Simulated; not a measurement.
Surface energy of the (322) surface of fcc Pt in its 1x1 cell, outermost plane spacing 0.48 Å in the ideal cut, worked from total energies, which count from the potentials' own zero.

Method: PBE (plane waves to 420 eV, PAW).

Set-up: 22 atoms, 10.1 Å thick at the start (thin: gaps and levels are the slab's own); mesh 13x4x1; 0.1 eV smearing; dipole correction on; all atoms relaxed; start symmetry kept, larger cells not searched; no spin, no spin-orbit, no U.

```tsv
quantity	value
slab, Pt22	-275499.7478 eV
bulk cell, Pt, on the slab's in-plane mesh	-12523.0157 eV
area of one face	32.492 Å²
```

Question: What surface energy follows, as the mean over the slab's two faces?

Answer: the slab holds N = 22 bulk cells, so E(slab) − N·E(bulk) = 6.598 eV. Divided by 2A = 64.98 Å² this is 101.5 meV/Å², and with 1 eV/Å² = 16.02 J/m², γ = 1.63 J/m².
